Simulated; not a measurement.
Base system: GaN in the zinc blende structure (space group F-43m, No. 216).

Space group F-43m (No. 216); a = 4.4981 Å, b = 4.4981 Å, c = 4.4981 Å, α = 90.00°, β = 90.00°, γ = 90.00°

```csv
atom,site,symmetry,x,y,z
N,4c,-43m,0.2500,0.2500,0.2500
Ga,4a,-43m,0.0000,0.0000,0.0000
```
(The calculation used a cell of 2 atoms; values per cell refer to that cell.)

Levels (PAW): PBEsol (420 eV, spin-orbit coupling left out); HSE06 (420 eV, no spin-orbit coupling).

Its gap is 1.70 eV with PBEsol and 3.00 eV with HSE06.

The change: In replaces 25.0 % of the Ga, ordered in a cell of 8 atoms (starting symmetry Amm2) and fully relaxed.

With PBEsol the gap becomes 0.77 eV.

**Question.** If the HSE06 correction stayed the same, what would the HSE06 gap be, and what does the HSE06 run give?

**Answer.** A rigid correction of +1.30 eV gives 2.07 eV. The HSE06 run gives 1.96 eV, so the correction itself changes by -0.11 eV.

Single points use the geometry relaxed with PBEsol. Each cell is one ordered arrangement of few atoms, which overstates ordering effects compared with a random alloy. Whether these cells are dynamically stable was not tested. All final runs are without spin polarisation. This is not the structure that GaN has at room temperature and ambient pressure. This is not the structure that InN has at room temperature and ambient pressure. The zero or small gap of InN can change with the level of theory.
